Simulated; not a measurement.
Start from TaS$_{2}$ in the CdI2 type structure (space group P-3m1, No. 164; a = 3.2751 Å, c = 5.5881 Å; layered, stacked along the Cartesian z axis).

Computed with PBEsol-D3(BJ) (PAW, no spin-orbit coupling), earlier PAW set.

Before the change:

| Item | Value |
|---|---|
| Volume per atom | 17.30 Å³ |
| c/a ratio | 1.706 |

One thing is altered: Au takes the place of S on all its sites; the structure is relaxed again.

Tabulated Pauling electronegativity and covalent radius: S 2.58, 1.05 Å; Au 2.54, 1.36 Å.

Task: What does the calculation give for the volume per atom after the change?

Result: The volume per atom decreases by 0.686 Å³ (17.30 Å³ → 16.62 Å³).

Task: How does this affect the c/a ratio?

Result: The c/a ratio rises by 0.714 to 2.420.

Whether these cells are dynamically stable was not tested. As relaxed here, TaAu2 is a hypothetical phase, not in the database extracts checked. The final runs are not spin-polarised. An odd electron count without spin: TaAu2 and TaS2. TaAu2 changed shape or symmetry markedly on relaxing and may have left the parent's structure type.
